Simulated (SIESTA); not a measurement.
## Short convergence ladders for In (I4/mmm, 1 atom in the cell)

```
In
1.0
   -1.62987     1.62987     2.48243
    1.62987    -1.62987     2.48243
    1.62987     1.62987    -2.48243
In
1
Direct
  0.00000   0.00000   0.00000
```

Base method: GGA PBE, numerical atomic orbitals DZP, PseudoDojo PBE standard norm-conserving potentials (rewritten from UPF to PSML) run with SIESTA 5.4.2.

Base settings: XC.functional = GGA; XC.authors = PBE; potentials = PseudoDojo PBE standard; PAO.BasisSize = DZP; PAO.EnergyShift = 0.005 Ry; MeshCutoff = 300 Ry; kgrid.MonkhorstPack = 5 5 5; OccupationFunction = FD; ElectronicTemperature = 0.1 eV; MaxSCFIterations = 150.

Core times come from one kind of shared machine, to one figure; runs under 30 s give none.

**The cutoff for other potential files**

Level: DFT, GGA PBE, numerical atomic orbitals DZP, PseudoDojo PBE stringent norm-conserving potentials (rewritten from UPF to PSML).

In this ladder: pseudopotentials = PseudoDojo PBE stringent.

The second cell is the first with its lattice scaled by 0.98.

At the same cell and 300 Ry the base's standard potentials give a pressure of +2.9 GPa, the stringent ones here -5.84 GPa. With this DZP basis the two sets disagree even on whether the cell wants to grow or shrink, and a finer cutoff doesn't mend that. Read this ladder for convergence with the cutoff only, not for indium's true pressure or response to compression.

The k-mesh stays at the base's, so the ladder's end is converged at best in this setting alone.

Only quantities that move along the ladder and can be compared are tabulated.

| MeshCutoff | free energy less the last step's (meV/atom) | energy of the compressed cell less the first (meV/atom) | pressure (GPa) |
|---|---|---|---|
| 135 Ry (173 Ry used) | -21.34 | -44.63 | -5.32 |
| 165 Ry (208 Ry used) | -15.74 | -33.05 | -5.52 |
| 210 Ry (214 Ry used) | -11.02 | -28.62 | -5.42 |
| 255 Ry (260 Ry used) | -5.59 | -34.05 | -5.64 |
| 300 Ry (335 Ry used) | -2.27 | -34.15 | -5.84 |
| 360 Ry (416 Ry used) | -0.87 | -35.55 | -5.85 |
| 450 Ry (462 Ry used) | -0.61 | -34.63 | -5.81 |
| 600 Ry (633 Ry used) | 0.00 | -34.49 | -5.75 |

Coarsest MeshCutoff that holds the energy of the compressed cell less the first within 2 meV/atom of the last step, with all finer ones: 255 Ry (260 Ry used); the step before is off by 5.9 meV/atom.

Coarsest MeshCutoff that holds the free energy within 2 meV/atom of the last step, with all finer ones: 360 Ry (416 Ry used); the step before is off by 2.3 meV/atom.

Coarsest MeshCutoff that holds the pressure within 0.2 GPa of the last step, with all finer ones: 255 Ry (260 Ry used); the step before is off by 0.33 GPa.

**The relaxed cell against the cutoff**

In this ladder: MD.TypeOfRun = FIRE; MD.Steps = 40; MD.MaxForceTol = 0.02 eV/Ang; MD.VariableCell = true; MD.MaxStressTol = 0.05 GPa.

The k-mesh stays at the base's, so the ladder's end is converged at best in this setting alone.

Only quantities that move along the ladder and can be compared are tabulated.

| MeshCutoff | relaxed volume (Å³/atom) | relaxation steps | core time / last (rough) |
|---|---|---|---|
| 210 Ry (247 Ry used) | 28.118 | 38 | 0.3 |
| 255 Ry (338 Ry used) | 28.077 | 36 | 0.3 |
| 300 Ry (338 Ry used) | 28.082 | 35 | 0.4 |
| 600 Ry (600 Ry used) | 28.038 | 35 | 1 |

Coarsest MeshCutoff that holds the relaxed volume within 0.056 Å³/atom: not settled: the last two steps still differ by 0.044 Å³/atom, over half the tolerance, so the ladder does not show it.

At the lowest cutoff the cell relaxes to a volume 0.3 % larger than at the highest. Part of such small differences can come from the stress tolerance at which the relaxations stop, not from the cutoff.

On the base run: the starting cell has typed, rounded lattice constants, without a prior relaxation at this level. Its lattice was rescaled by up to half a per cent. Values carry the incompleteness of an atom-centred basis. Without a gap this k-mesh is coarse (it stands for a supercell whose shortest vector is 16 Å).

Left out of this page: 1 run of the series failed or unconverged; 2 runs of the series outside the window shown, repeating another row's setting, or not comparable.
